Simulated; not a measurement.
Start of a relaxation of rock-salt NbN (1 1 1) on silicon (0 0 1) (film strained to the substrate, started from cuts of the bulks and a machine-learned relaxation; slabs Si36 and N20Nb20, which can lie off the formulas), prepared with a machine-learned potential:

```yaml
crystal:
  lattice:
    - [5.47000, 0.00000, 0.04833]
    - [2.73500, 8.20500, 0.03645]
    - [0.48007, 2.55053, 26.41159]
  atoms:
    - { symbol: Si, position: [0.02081, 0.96317, 0.07446] }
    - { symbol: Si, position: [0.35868, 0.28326, 0.07179] }
    - { symbol: Si, position: [0.68036, 0.64426, 0.07285] }
    - { symbol: Si, position: [0.05489, 0.20180, 0.03289] }
    - { symbol: Si, position: [0.51899, 0.47816, 0.02905] }
    - { symbol: Si, position: [0.98009, 0.75169, 0.03345] }
    - { symbol: Si, position: [0.52027, 0.93132, 0.17934] }
    - { symbol: Si, position: [0.85173, 0.26528, 0.17737] }
    - { symbol: Si, position: [0.18806, 0.59770, 0.17762] }
    - { symbol: Si, position: [0.68531, 0.10841, 0.12647] }
    - { symbol: Si, position: [0.01951, 0.44776, 0.12497] }
    - { symbol: Si, position: [0.35478, 0.78566, 0.12693] }
    - { symbol: Si, position: [0.02124, 0.89889, 0.28177] }
    - { symbol: Si, position: [0.35409, 0.23275, 0.28162] }
    - { symbol: Si, position: [0.68838, 0.56494, 0.28157] }
    - { symbol: Si, position: [0.18535, 0.08319, 0.23000] }
    - { symbol: Si, position: [0.52100, 0.41487, 0.22940] }
    - { symbol: Si, position: [0.85611, 0.74704, 0.23010] }
    - { symbol: Si, position: [0.52171, 0.86434, 0.38545] }
    - { symbol: Si, position: [0.85468, 0.19854, 0.38504] }
    - { symbol: Si, position: [0.18862, 0.53270, 0.38532] }
    - { symbol: Si, position: [0.68760, 0.04831, 0.33345] }
    - { symbol: Si, position: [0.02163, 0.38217, 0.33346] }
    - { symbol: Si, position: [0.35528, 0.71515, 0.33344] }
    - { symbol: Si, position: [0.01469, 0.83328, 0.48906] }
    - { symbol: Si, position: [0.35205, 0.16492, 0.48826] }
    - { symbol: Si, position: [0.69562, 0.49163, 0.48953] }
    - { symbol: Si, position: [0.18641, 0.01394, 0.43671] }
    - { symbol: Si, position: [0.52198, 0.34768, 0.43674] }
    - { symbol: Si, position: [0.85471, 0.67991, 0.43736] }
    - { symbol: Si, position: [0.49897, 0.79854, 0.58749] }
    - { symbol: Si, position: [0.85306, 0.11516, 0.59927] }
    - { symbol: Si, position: [0.19509, 0.45662, 0.58630] }
    - { symbol: Si, position: [0.67742, 0.98689, 0.54098] }
    - { symbol: Si, position: [0.02050, 0.29561, 0.54177] }
    - { symbol: Si, position: [0.35092, 0.64225, 0.53726] }
    - { symbol: N, position: [0.97157, 0.93212, 0.64060] }
    - { symbol: N, position: [0.36608, 0.09434, 0.64880] }
    - { symbol: N, position: [0.75432, 0.26952, 0.64136] }
    - { symbol: N, position: [0.13624, 0.51812, 0.64699] }
    - { symbol: N, position: [0.58002, 0.69539, 0.64721] }
    - { symbol: N, position: [0.49159, 0.47607, 0.72878] }
    - { symbol: N, position: [0.90398, 0.67034, 0.72904] }
    - { symbol: N, position: [0.30695, 0.86285, 0.73506] }
    - { symbol: N, position: [0.68167, 0.07845, 0.73488] }
    - { symbol: N, position: [0.09942, 0.28335, 0.73455] }
    - { symbol: N, position: [0.00917, 0.04184, 0.82608] }
    - { symbol: N, position: [0.41873, 0.24412, 0.82503] }
    - { symbol: N, position: [0.85123, 0.43099, 0.82607] }
    - { symbol: N, position: [0.24209, 0.65109, 0.82575] }
    - { symbol: N, position: [0.61654, 0.83909, 0.82698] }
    - { symbol: N, position: [0.55413, 0.61840, 0.91526] }
    - { symbol: N, position: [0.92284, 0.82086, 0.91891] }
    - { symbol: N, position: [0.36861, 0.00783, 0.93097] }
    - { symbol: N, position: [0.76136, 0.20125, 0.92184] }
    - { symbol: N, position: [0.16950, 0.40649, 0.91687] }
    - { symbol: Nb, position: [0.21247, 0.71985, 0.68145] }
    - { symbol: Nb, position: [0.63586, 0.90109, 0.68244] }
    - { symbol: Nb, position: [0.04775, 0.08723, 0.69311] }
    - { symbol: Nb, position: [0.40425, 0.28986, 0.67851] }
    - { symbol: Nb, position: [0.81252, 0.46276, 0.68100] }
    - { symbol: Nb, position: [0.76115, 0.26303, 0.78009] }
    - { symbol: Nb, position: [0.17318, 0.47508, 0.77660] }
    - { symbol: Nb, position: [0.58893, 0.64349, 0.77594] }
    - { symbol: Nb, position: [0.94566, 0.85444, 0.77976] }
    - { symbol: Nb, position: [0.36854, 0.05004, 0.78170] }
    - { symbol: Nb, position: [0.27639, 0.84419, 0.87487] }
    - { symbol: Nb, position: [0.67183, 0.02878, 0.87768] }
    - { symbol: Nb, position: [0.10522, 0.20505, 0.87509] }
    - { symbol: Nb, position: [0.49526, 0.42042, 0.87011] }
    - { symbol: Nb, position: [0.89342, 0.62550, 0.86798] }
    - { symbol: Nb, position: [0.83301, 0.39660, 0.95675] }
    - { symbol: Nb, position: [0.20346, 0.60978, 0.95667] }
    - { symbol: Nb, position: [0.61549, 0.76822, 0.97240] }
    - { symbol: Nb, position: [0.03477, 0.98931, 0.97157] }
    - { symbol: Nb, position: [0.42543, 0.22469, 0.97131] }
```

Computed with PBE (plane waves to 420 eV, PAW). No spin–orbit coupling; the runs are not spin-polarised. Its k-point mesh 5×3×1, Fermi–Dirac width 0.05 eV.

Held fixed: cell quantities a, b, gamma; free forces relaxed under 0.04 eV/Å.

Q: What does it relax into, and how much energy is released?

A: The energy falls by 2.355 eV, and the end has space group P1.

```yaml
crystal:
  lattice:
    - [5.46990, -0.00001, 0.05848]
    - [2.73505, 8.20500, 0.03109]
    - [0.52585, 2.51641, 26.77404]
  atoms:
    - { symbol: Si, position: [0.01539, 0.95391, 0.07721] }
    - { symbol: Si, position: [0.35071, 0.27302, 0.07932] }
    - { symbol: Si, position: [0.68872, 0.62030, 0.08064] }
    - { symbol: Si, position: [0.04376, 0.20037, 0.03441] }
    - { symbol: Si, position: [0.49358, 0.47315, 0.03351] }
    - { symbol: Si, position: [0.94092, 0.75502, 0.03038] }
    - { symbol: Si, position: [0.51688, 0.91786, 0.18393] }
    - { symbol: Si, position: [0.84991, 0.24847, 0.18038] }
    - { symbol: Si, position: [0.18674, 0.58882, 0.17954] }
    - { symbol: Si, position: [0.68170, 0.09191, 0.13056] }
    - { symbol: Si, position: [0.01953, 0.43174, 0.13047] }
    - { symbol: Si, position: [0.35409, 0.77725, 0.12978] }
    - { symbol: Si, position: [0.01798, 0.88600, 0.28393] }
    - { symbol: Si, position: [0.35026, 0.22273, 0.28329] }
    - { symbol: Si, position: [0.68756, 0.55213, 0.28295] }
    - { symbol: Si, position: [0.18018, 0.07070, 0.23330] }
    - { symbol: Si, position: [0.51832, 0.40362, 0.23119] }
    - { symbol: Si, position: [0.85606, 0.73390, 0.23251] }
    - { symbol: Si, position: [0.51790, 0.85423, 0.38592] }
    - { symbol: Si, position: [0.85270, 0.18856, 0.38490] }
    - { symbol: Si, position: [0.18739, 0.52390, 0.38560] }
    - { symbol: Si, position: [0.68322, 0.03752, 0.33447] }
    - { symbol: Si, position: [0.01869, 0.37254, 0.33477] }
    - { symbol: Si, position: [0.35491, 0.70385, 0.33410] }
    - { symbol: Si, position: [0.00702, 0.83231, 0.48902] }
    - { symbol: Si, position: [0.35010, 0.15828, 0.48718] }
    - { symbol: Si, position: [0.69937, 0.48342, 0.48665] }
    - { symbol: Si, position: [0.18302, 0.00682, 0.43654] }
    - { symbol: Si, position: [0.52071, 0.33855, 0.43594] }
    - { symbol: Si, position: [0.85497, 0.67424, 0.43709] }
    - { symbol: Si, position: [0.52585, 0.78344, 0.58406] }
    - { symbol: Si, position: [0.86511, 0.12084, 0.59875] }
    - { symbol: Si, position: [0.23480, 0.44400, 0.58371] }
    - { symbol: Si, position: [0.67519, 0.98919, 0.54273] }
    - { symbol: Si, position: [0.02334, 0.29930, 0.54082] }
    - { symbol: Si, position: [0.35617, 0.63988, 0.53371] }
    - { symbol: N, position: [0.97426, 0.93626, 0.64181] }
    - { symbol: N, position: [0.36922, 0.09834, 0.65205] }
    - { symbol: N, position: [0.78591, 0.27032, 0.64482] }
    - { symbol: N, position: [0.12904, 0.51711, 0.64220] }
    - { symbol: N, position: [0.57157, 0.71533, 0.64555] }
    - { symbol: N, position: [0.47960, 0.47421, 0.72260] }
    - { symbol: N, position: [0.89690, 0.66350, 0.73370] }
    - { symbol: N, position: [0.32592, 0.86392, 0.73509] }
    - { symbol: N, position: [0.68797, 0.09007, 0.73517] }
    - { symbol: N, position: [0.11180, 0.28341, 0.73347] }
    - { symbol: N, position: [0.00689, 0.06039, 0.82543] }
    - { symbol: N, position: [0.41176, 0.25714, 0.82731] }
    - { symbol: N, position: [0.84537, 0.44768, 0.82645] }
    - { symbol: N, position: [0.23202, 0.64852, 0.82734] }
    - { symbol: N, position: [0.64552, 0.82789, 0.82222] }
    - { symbol: N, position: [0.55303, 0.62658, 0.91625] }
    - { symbol: N, position: [0.95246, 0.83527, 0.91313] }
    - { symbol: N, position: [0.35104, 0.04114, 0.92388] }
    - { symbol: N, position: [0.74403, 0.20487, 0.91985] }
    - { symbol: N, position: [0.16804, 0.41932, 0.91934] }
    - { symbol: Nb, position: [0.20115, 0.71041, 0.68384] }
    - { symbol: Nb, position: [0.66108, 0.89349, 0.69064] }
    - { symbol: Nb, position: [0.04939, 0.08335, 0.69656] }
    - { symbol: Nb, position: [0.42100, 0.29324, 0.67018] }
    - { symbol: Nb, position: [0.82420, 0.48834, 0.68777] }
    - { symbol: Nb, position: [0.74577, 0.28371, 0.77714] }
    - { symbol: Nb, position: [0.18896, 0.46633, 0.77493] }
    - { symbol: Nb, position: [0.56012, 0.63776, 0.77553] }
    - { symbol: Nb, position: [0.96508, 0.86040, 0.77456] }
    - { symbol: Nb, position: [0.37441, 0.05937, 0.78067] }
    - { symbol: Nb, position: [0.29877, 0.85587, 0.86900] }
    - { symbol: Nb, position: [0.66493, 0.02730, 0.86847] }
    - { symbol: Nb, position: [0.08490, 0.23442, 0.87662] }
    - { symbol: Nb, position: [0.50899, 0.42929, 0.87345] }
    - { symbol: Nb, position: [0.89340, 0.63145, 0.87429] }
    - { symbol: Nb, position: [0.82086, 0.40018, 0.95754] }
    - { symbol: Nb, position: [0.21999, 0.62116, 0.95584] }
    - { symbol: Nb, position: [0.61067, 0.81665, 0.95415] }
    - { symbol: Nb, position: [0.01813, 0.00769, 0.96381] }
    - { symbol: Nb, position: [0.40440, 0.23625, 0.96868] }
```
